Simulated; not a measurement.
**Lattice parameter c of Ba2TiO4 (P4/mmm, No. 123, 7 atoms in the cell; start mp-36194; a measured phase of this formula has another space group) at several levels of theory**

No measured value is used here. This cell is a hypothetical stack of slabs, with a wide gap along c between the Ba planes of neighbouring slabs. The slabs bind only weakly, so c is soft: it mostly shows how each functional treats the gap, and its last digits are uncertain. No dispersion correction was added.

```json
[
 {"level (code)": "LDA", "value (Å)": "10.457"},
 {"level (code)": "PBEsol", "value (Å)": "11.206"},
 {"level (code)": "r²SCAN", "value (Å)": "11.408"}
]
```

Cutoffs differ between the levels. The program's density-functional and Hartree–Fock values are scalar-relativistic unless marked +SOC, with PAW data made under PBE.

A start named mp-… is a Materials Project structure, which need not be a measured phase.

The program is a first-principles code.
